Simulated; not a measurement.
hcp Ti (0 0 1) on crystalline InGaZnO4 (ordered Ga and Zn layers) (0 0 1) (film strained to the substrate, started from cuts of the bulks and a machine-learned relaxation; slabs In9Ga9Zn9O36 and Ti16, which can lie off the formulas)

A periodic stack without vacuum, hcp Ti (0 0 1) on crystalline InGaZnO4 (ordered Ga and Zn layers) (0 0 1) (film strained to the substrate, started from cuts of the bulks and a machine-learned relaxation; slabs In9Ga9Zn9O36 and Ti16, which can lie off the formulas): substrate slab In9Ga9Zn9O36, film Ti16, surface cells [[-1, 1], [-2, -1]] and [[-2, -2], [0, -2]], film strained by -1.1 and -1.1 %, outermost planes O/GaO and Ti/Ti as cut, which need not be the usual terminations and can put a slab off its formula.

The start was prepared with a machine-learned potential, and the result is one local minimum, with the in-plane cell held and each Cartesian force component under 0.04 eV/Å; the film can end far from its bulk form.

The numbers are results of PBE (plane waves to 420 eV, PAW), not measurements. No spin–orbit coupling; the runs are not spin-polarised; PBE gaps are too small against experiment. Its k-point mesh 5×5×1, Fermi–Dirac width 0.05 eV.

```
Property                                                                                   Result
--------------------------------------------------------------------------------  ---------------
interface area                                                                            29.3 Å²
period                                                                                    35.81 Å
heights between the nearest atoms of the two slabs at the two interfaces          0.31 and 1.17 Å
O–Ti contacts across the interfaces within 1.22 times the sum of covalent radii   16, mean 2.04 Å
Ga–Ti contacts across the interfaces within 1.22 times the sum of covalent radii   8, mean 3.09 Å
Ti–Zn contacts across the interfaces within 1.22 times the sum of covalent radii   7, mean 3.00 Å
```

```xyz
79
Lattice="5.8128 0.0001 -0.0095 2.9065 5.0325 0.1212 -3.2077 -0.6372 35.8077" Properties=species:S:1:pos:R:3 pbc="T T T"
In     5.7839     3.4915    22.1828
In     2.8698     1.8508    22.1282
In    -0.0619     0.1494    22.0412
Ga     4.5358     1.3339    25.2493
Ga     1.5137    -0.0064    24.9820
Ga     2.2847     3.6802    25.3586
Zn     5.7845     4.0109     1.7120
Zn     2.8275     2.8451     1.7544
Zn    -0.0956     0.4936     1.5076
O      4.3088     2.9784     0.3873
O      2.7997     0.4783     0.2733
O      1.3088     2.9643     0.3897
O      5.4801     3.7276    26.7870
O      2.5774     1.5479    25.4553
O      0.9280     0.8618    27.2097
O      4.7716     1.7841    23.3123
O      1.9205     0.1245    23.0997
O      1.9058     3.5072    23.3706
O      5.7420     3.9951     3.5865
O      2.8389     2.3247     3.5682
O     -0.0733     0.6835     3.4761
In     4.7791     2.2912     4.7069
In     1.8526     0.6290     4.6401
In     1.8734     3.9921     4.7625
Ga     0.9026     2.2241     7.7688
Ga     3.8065     0.5460     7.7237
Ga     3.8102     3.9023     7.8075
Zn     4.7815     2.1563    10.3533
Zn     1.8746     0.4794    10.3123
Zn     1.8755     3.8338    10.3996
O      0.9037     2.1744     9.7460
O      3.8133     0.4944     9.7012
O      3.8112     3.8473     9.7853
O      4.7752     2.2246     7.7094
O      1.8704     0.5472     7.6884
O      1.8733     3.9046     7.7583
O      0.9039     2.2786     5.7434
O      3.7933     0.5949     5.6900
O      3.8128     3.9599     5.7726
O      4.7837     2.0969    12.3334
O      1.8768     0.4196    12.2939
O      1.8766     3.7737    12.3799
In     0.9099     2.0677    13.4261
In     3.8162     0.3910    13.3776
In     3.8160     3.7462    13.4617
Ga     5.7585     3.6646    16.5220
Ga     2.8517     1.9863    16.4860
Ga    -0.0532     0.3097    16.4504
Zn     0.9180     1.9252    19.0542
Zn     3.8246     0.2408    19.0048
Zn     3.8266     3.5931    19.0885
O      5.7612     3.6112    18.5273
O      2.8524     1.9323    18.4939
O     -0.0469     0.2582    18.4611
O      0.9145     1.9862    16.5113
O      3.8226     0.3091    16.4692
O      3.8200     3.6635    16.5523
O      5.7550     3.7186    14.5405
O      2.8497     2.0395    14.5033
O     -0.0574     0.3619    14.4662
O      0.9159     1.8762    21.0808
O      3.8354     0.1738    21.0156
O      3.8323     3.5215    21.1053
Ti     2.5276     1.8572    27.5438
Ti     3.9828     4.1460    28.0434
Ti    -0.4530     1.9322    27.8660
Ti     1.0551     4.2362    27.9839
Ti     2.5306     3.3410    30.2096
Ti     1.0414     0.8415    30.2847
Ti     5.4242     3.3716    30.3461
Ti     3.9697     0.9304    30.0992
Ti     2.4859     1.5837    32.5764
Ti     3.9472     4.1615    32.7067
Ti    -0.3845     1.6004    32.6595
Ti     1.0592     4.1614    32.6821
Ti     2.5031     3.2327    34.8670
Ti     1.0445     0.7217    34.9269
Ti    -0.3992     3.2741    34.9610
Ti    -1.8390     0.7276    34.9027
```
